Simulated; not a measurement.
A periodic model of amorphous B$_{14}$Te$_{42}$:

```
BTe3
1.0
   11.49411     0.00000     0.00000
    0.00000    11.49411     0.00000
    0.00000     0.00000    11.49411
B Te
14 42
Direct
  0.03139   0.56576   0.77005
  0.41056   0.59938   0.47487
  0.16843   0.76589   0.69127
  0.70468   0.13593   0.40188
  0.37484   0.48081   0.39769
  0.90100   0.11153   0.11256
  0.28062   0.85630   0.69955
  0.62457   0.72280   0.02671
  0.55563   0.55569   0.56928
  0.43291   0.61462   0.61826
  0.53584   0.83180   0.07643
  0.13420   0.62273   0.67936
  0.99594   0.43386   0.81655
  0.91182   0.35004   0.73352
  0.29435   0.50722   0.70530
  0.12310   0.00590   0.37237
  0.58354   0.29044   0.92416
  0.98085   0.07776   0.93688
  0.01499   0.20122   0.24394
  0.04346   0.59288   0.11411
  0.30468   0.10856   0.07884
  0.33737   0.95058   0.53364
  0.78620   0.27460   0.10521
  0.76530   0.81853   0.91699
  0.29127   0.33299   0.51737
  0.82968   0.53589   0.74938
  0.04565   0.71876   0.89603
  0.68648   0.57325   0.14070
  0.41705   0.14961   0.69791
  0.48740   0.39633   0.26114
  0.59904   0.37611   0.60725
  0.34199   0.82711   0.03808
  0.62308   0.11213   0.22338
  0.83660   0.63061   0.32788
  0.99022   0.84782   0.65618
  0.08165   0.87426   0.15323
  0.37047   0.18075   0.31525
  0.03498   0.10340   0.61090
  0.85088   0.00413   0.43005
  0.96638   0.34154   0.54698
  0.83801   0.93327   0.17683
  0.03463   0.37281   0.99637
  0.58310   0.98354   0.95486
  0.74265   0.32788   0.41232
  0.32994   0.31266   0.95217
  0.31641   0.58593   0.00377
  0.62737   0.03438   0.54765
  0.54610   0.59753   0.89479
  0.18479   0.47972   0.33301
  0.81326   0.18928   0.79128
  0.35798   0.75186   0.36017
  0.56731   0.85793   0.26978
  0.46533   0.77918   0.71831
  0.24719   0.01390   0.81411
  0.09420   0.66557   0.48478
  0.67418   0.69047   0.50966
```

Level of theory: PBE-D3(BJ), scalar-relativistic without spin-orbit coupling, PAW (unnamed code default set, large-core Te) (plane waves to 420 eV). Neutral PBE cell: geometry relaxed on one k-point at (1/4, 1/4, 1/4); pressure and energy on a 2×2×2 Γ-centred mesh; Fermi-Dirac width 0.05 eV; no spin polarisation.

Preparation: random packing, a CHGNet melt and quench, and a DFT relaxation. The hot cell started wider than the set density and was brought back towards it in steps. It is the lowest in DFT energy of 2 quenches. It is a model cell: composition and starting density were chosen by hand, and all elements were melted together. The geometry includes D3(BJ) dispersion. Its density started from a set value of 5.71 and ended at 6.03 g/cm³. Cooling (nominally 140 K/ps over its main leg) ran many orders faster than in experiment, which tends to leave more defects and strain. Values belong to this one cell and scatter from quench to quench. The volume was free in the relaxation, at fixed shape.

### Question
Give the pressure, the energy against reference phases and the spacing of the highest filled and lowest empty levels.

### Answer

```json
{
 "Pressure on a 2×2×2 Γ-centred mesh": "0.13 GPa",
 "Largest force and stress component on that mesh (the relaxation ran on one k-point at (1/4, 1/4, 1/4))": "0.24 eV/Å and 0.3 GPa",
 "Energy relative to trigonal Te + alpha boron (lowest mix at this level among the phases computed, not always the ambient ones)": "0.300 eV/atom",
 "Gap on a 2×2×2 Γ-centred mesh (PBE)": "within the smearing (under twice its width)"
}
```

### Question
At PBE and the zone centre, how localised are the states just below and above the Fermi level (participation number: the atoms over which a state spreads)?

### Answer
The highest filled state is spread over 26.8 atoms' worth, largest on Te38, with weights by element (charge in smoothed Voronoi cells) Te 0.89, B 0.11. The lowest empty state is spread over 29.0 atoms' worth, largest on Te17, with weights by element (charge in smoothed Voronoi cells) Te 0.89, B 0.11.

The levels at the Fermi energy are partly filled. A closed spacing in one fast-quenched cell at PBE doesn't show the material to be a metal.

Neighbours within B-B 1.90 Å, B-Te 2.56 Å, Te-Te 3.10 Å count as bonded.
